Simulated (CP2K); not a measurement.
Several settings converged on Sb (R-3m, 2 atoms in the cell)

```
Sb
1.0
    4.52859     0.00000     0.00000
    2.45705     3.80408     0.00000
    2.45705     1.33800     3.56101
Sb
2
Cartesian
  2.24655   1.22337   0.84721
  7.23782   3.94141   2.72951
```

Base method: CP2K with PBEsol, GPW, DZVP-MOLOPT-SR-GTH basis, GTH-PBE potentials (GTH_POTENTIALS).

Base settings: CUTOFF = 400 Ry; REL_CUTOFF = 50 Ry; SMEAR/METHOD = FERMI_DIRAC; ELECTRONIC_TEMPERATURE = 1160.45 K; KPOINTS/SCHEME = MONKHORST-PACK 3 3 3; XC_FUNCTIONAL = PBE:PBESOL; Sb/BASIS_SET = DZVP-MOLOPT-SR-GTH; Sb/POTENTIAL = GTH-PBE-q5; METHOD = GPW; EPS_DEFAULT = 1e-11.

**The setting basis**

Level: DFT PBEsol, GPW, GTH-PBE potentials, with the basis of each row. The SR-GTH rows take the potential from GTH_POTENTIALS, the PBE-GTH-q5 rows from POTENTIAL_UZH, so the potential file changes along the ladder too.

Moved along: ADDED_MOS, Sb/BASIS_SET.

The second cell is the first with its lattice scaled by 0.98.

The mesh stays at the base's, so the ladder's end is converged at best in this setting alone.

The sets are ordered by size and need not be nested.

Only quantities that move along the ladder and can be compared are tabulated; the gap is left out on so coarse a mesh.

```csv
basis (functions),energy of the compressed cell less the first (meV/atom),pressure (GPa),largest difference of a force vector from the last step's (eV/Å)
SZV-MOLOPT-SR-GTH (8),74.04,4.00,0.050
DZVP-MOLOPT-PBE-GTH-q5 (26),48.68,2.15,0.041
DZVP-MOLOPT-SR-GTH (26),44.27,1.79,0.054
TZVP-MOLOPT-PBE-GTH-q5 (34),44.32,1.80,0.017
TZVP-MOLOPT-SR-GTH (34),43.87,1.76,0.011
TZV2P-MOLOPT-SR-GTH (44),43.27,1.71,0.006
TZV2P-MOLOPT-PBE-GTH-q5 (58),39.62,1.41,0.000
```

Coarsest basis (functions) that holds the energy of the compressed cell less the first within 2 meV/atom: not settled: the last two steps still differ by 3.7 meV/atom, over half the tolerance, so the ladder does not show it.

Coarsest basis (functions) that holds the pressure within 1 GPa of the last step, with all finer ones: DZVP-MOLOPT-PBE-GTH-q5 (26); the step before is off by 2.6 GPa.

Two neighbours can agree and both be off: DZVP-MOLOPT-SR-GTH (26) and TZVP-MOLOPT-PBE-GTH-q5 (34) differ by 0.05 meV/atom in the energy of the compressed cell less the first, yet lie about 4.7 meV/atom from the last step.

**The setting rel cutoff**

The second cell is the first with its lattice scaled by 0.98.

The mesh stays at the base's, so the ladder's end is converged at best in this setting alone.

Only quantities that move along the ladder and can be compared are tabulated; the gap is left out on so coarse a mesh.

| REL_CUTOFF | free energy less the last step's (meV/atom) | energy of the compressed cell less the first (meV/atom) | largest difference of a force vector from the last step's (eV/Å) |
|---|---|---|---|
| 10 Ry | 1.95 | 44.74 | 0.012 |
| 20 Ry | -0.48 | 44.39 | 0.000 |
| 30 Ry | -0.01 | 44.31 | 0.000 |
| 100 Ry | 0.00 | 44.27 | 0.000 |

Coarsest REL_CUTOFF that holds the energy of the compressed cell less the first within 0.2 meV/atom of the last step, with all finer ones: 20 Ry; the step before is off by 0.48 meV/atom.

Coarsest REL_CUTOFF that holds the forces within 0.005 eV/Å of the last step, with all finer ones: 20 Ry; the step before is off by 0.012 eV/Å.

Coarsest REL_CUTOFF that holds the free energy within 1 meV/atom of the last step, with all finer ones: 20 Ry; the step before is off by 1.9 meV/atom.

The energy difference between the two cells stays within 1 meV/atom of the last step's from 10 Ry on, the total only from 20 Ry on: much of the error is common to both cells and cancels.

On the base run: the starting cell has typed, rounded lattice constants, without a prior relaxation at this level. Its lattice was rescaled by up to half a per cent. One atom was moved a little off its site on purpose. Values carry the incompleteness of an atom-centred basis. The potentials were made for another functional than the one used.

Left out of this page: 1 run of the series outside the window shown, repeating another row's setting, or not comparable.
